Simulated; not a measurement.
Step 2 of the relaxation of C interstitial in hcp Os, charge 0: positions (Å) and forces (eV/Å). The numbers are results of PBE, PAW (plane waves to 420 eV), not measurements. 4×4×4 shifted k-points, no spin polarisation. The relaxation began from host sites. No random moves were made, so the site's symmetry is held. Other starts of this defect can end lower.

```
49
Lattice="8.2627 0.0000 0.0000 0.0000 9.5409 0.0000 0.0000 0.0000 8.6930" Properties=species:S:1:pos:R:3:forces:R:3 pbc="T T T"
Os    -0.0264     1.6022     1.0643    0.0934   -0.0168    0.1688
Os    -0.0814     3.2346     3.2538    1.5055   -0.8852    0.0626
Os     1.2541     0.7219     3.1715   -1.5062   -1.0663   -0.9709
Os     1.3504     3.9988     1.0638    0.0409   -0.1594    0.2066
Os    -0.0692     1.6067     5.4741    1.2126   -0.2768   -0.4439
Os    -0.0177     3.1910     7.6005    0.0152    0.0769    0.1067
Os     1.3458     0.7690     7.6246   -0.1403   -0.0040   -0.3105
Os     1.3343     4.0356     5.4698    0.5554   -0.9066   -0.4188
Os    -0.0082     6.3623     1.0809    0.0749    0.0545   -0.0322
Os    -0.0216     7.8966     3.2642    0.3957    0.9340    0.0172
Os     1.3491     5.6073     3.2652    0.2478   -0.7934   -0.0313
Os     1.3719     8.7120     1.0669    0.0847    0.0084    0.2071
Os    -0.0075     6.3621     5.4472    0.0415    0.0686    0.0095
Os    -0.0042     7.9396     7.6155   -0.0314    0.0922    0.0302
Os     1.3678     5.5733     7.6122    0.0620   -0.0034    0.0666
Os     1.3447     8.6769     5.4681    0.4991    0.9490   -0.4066
Os     2.7542     1.5959     0.9573    0.0000   -0.0654    1.8847
Os     2.7542     3.3257     3.1708    0.0000    1.8689   -0.9458
Os     4.2543     0.7219     3.1715    1.5062   -1.0663   -0.9709
Os     4.1581     3.9988     1.0638   -0.0409   -0.1594    0.2066
Os     2.7542     1.5917     5.6128    0.0000   -0.0449    2.3494
Os     2.7542     3.2201     7.6260    0.0000    0.2143   -0.3564
Os     4.1627     0.7690     7.6246    0.1403   -0.0040   -0.3105
Os     4.1742     4.0356     5.4698   -0.5554   -0.9066   -0.4188
Os     2.7542     6.3506     1.0779    0.0000    0.1657   -0.1283
Os     2.7542     7.8565     3.2560    0.0000    1.6378    0.0511
Os     4.1594     5.6073     3.2652   -0.2478   -0.7934   -0.0313
Os     4.1365     8.7120     1.0669   -0.0847    0.0084    0.2071
Os     2.7542     6.3419     5.4432    0.0000    0.1460   -0.0134
Os     2.7542     7.9293     7.5983    0.0000   -0.0236    0.0952
Os     4.1406     5.5733     7.6122   -0.0620   -0.0034    0.0666
Os     4.1638     8.6769     5.4681   -0.4991    0.9490   -0.4066
Os     5.5349     1.6022     1.0643   -0.0934   -0.0168    0.1688
Os     5.5899     3.2346     3.2538   -1.5055   -0.8852    0.0626
Os     6.8856     0.7840     3.2701    0.0000    0.6012    0.0149
Os     6.8856     3.9943     1.0688    0.0000   -0.2651   -0.0683
Os     5.5777     1.6067     5.4741   -1.2126   -0.2768   -0.4439
Os     5.5261     3.1910     7.6005   -0.0152    0.0769    0.1067
Os     6.8856     0.7896     7.6150    0.0000    0.0169    0.1234
Os     6.8856     4.0054     5.4439    0.0000   -0.4930    0.0521
Os     5.5167     6.3623     1.0809   -0.0749    0.0545   -0.0322
Os     5.5301     7.8966     3.2642   -0.3957    0.9340    0.0172
Os     6.8856     5.5706     3.2578    0.0000   -0.2649   -0.0078
Os     6.8856     8.7401     1.0858    0.0000    0.0118   -0.1477
Os     5.5160     6.3621     5.4472   -0.0415    0.0686    0.0095
Os     5.5126     7.9396     7.6155    0.0314    0.0922    0.0302
Os     6.8856     5.5723     7.6113    0.0000   -0.1220    0.0228
Os     6.8856     8.7345     5.4445    0.0000    0.3238   -0.1616
C      2.7542     1.5906     3.7727    0.0000    0.1493    0.7134
```

The cell's energy here lies 0.95 eV above the relaxed end, reached after 7 steps.
